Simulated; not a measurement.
Defect migration in bcc W: interstitial H, neutral cell. Method: PBE, PAW (plane waves to 420 eV).

Cell of 36 host sites held at the relaxed PBE lattice; a 2×2×3 k-point mesh shifted by half a step; Fermi-Dirac width 0.10 eV, spin-restricted; finite-size errors left in. Static, classical nuclei. Spin-orbit coupling is left out. Sites that were not tried may lie lower.

Barriers: single points on a 3×3×5 k-point mesh shifted by half a step at the bands' geometries.

The step: a direct jump of one H atom. Atoms about the jump, Cartesian Å from the middle of the jump, before and after:

```json
[
 {"atom": "H1", "x0": "0.40", "y0": "0.40", "z0": "0.00", "x1": "-0.40", "y1": "-0.40", "z1": "0.00"},
 {"atom": "W2", "x0": "-0.43", "y0": "0.40", "z0": "1.65", "x1": "-0.40", "y1": "0.43", "z1": "1.65"},
 {"atom": "W3", "x0": "-0.43", "y0": "0.40", "z0": "-1.65", "x1": "-0.40", "y1": "0.43", "z1": "-1.65"},
 {"atom": "W4", "x0": "1.22", "y0": "-1.25", "z0": "0.00", "x1": "1.25", "y1": "-1.22", "z1": "0.00"},
 {"atom": "W5", "x0": "-2.00", "y0": "-1.20", "z0": "0.00", "x1": "-2.05", "y1": "-1.22", "z1": "0.00"},
 {"atom": "W6", "x0": "1.22", "y0": "2.05", "z0": "0.00", "x1": "1.20", "y1": "2.00", "z1": "0.00"},
 {"atom": "W7", "x0": "-2.00", "y0": "2.00", "z0": "0.00", "x1": "-2.00", "y1": "2.00", "z1": "0.00"},
 {"atom": "W8", "x0": "-0.40", "y0": "-2.79", "z0": "-1.59", "x1": "-0.40", "y1": "-2.79", "z1": "-1.60"},
 {"atom": "W9", "x0": "-0.40", "y0": "-2.79", "z0": "1.59", "x1": "-0.40", "y1": "-2.79", "z1": "1.60"},
 {"atom": "W10", "x0": "2.79", "y0": "0.40", "z0": "1.60", "x1": "2.79", "y1": "0.40", "z1": "1.59"},
 {"atom": "W11", "x0": "2.79", "y0": "0.40", "z0": "-1.60", "x1": "2.79", "y1": "0.40", "z1": "-1.59"}
]
```

**Question.** Predict the transition state.

**Answer.** 
```csv
atom,x,y,z
H1,-0.03,0.02,-0.01
W2,-0.43,0.42,1.67
W3,-0.43,0.42,-1.69
W4,1.24,-1.25,-0.01
W5,-2.00,-1.21,-0.01
W6,1.20,1.99,-0.01
W7,-2.01,2.00,-0.01
W8,-0.40,-2.79,-1.60
W9,-0.40,-2.79,1.59
W10,2.78,0.39,1.59
W11,2.78,0.39,-1.60
```
It lies 0.22 eV above the start and 0.22 eV above the end. The saddle point's order was not checked, and it lies on a symmetry element of the cell, where a band can be held.
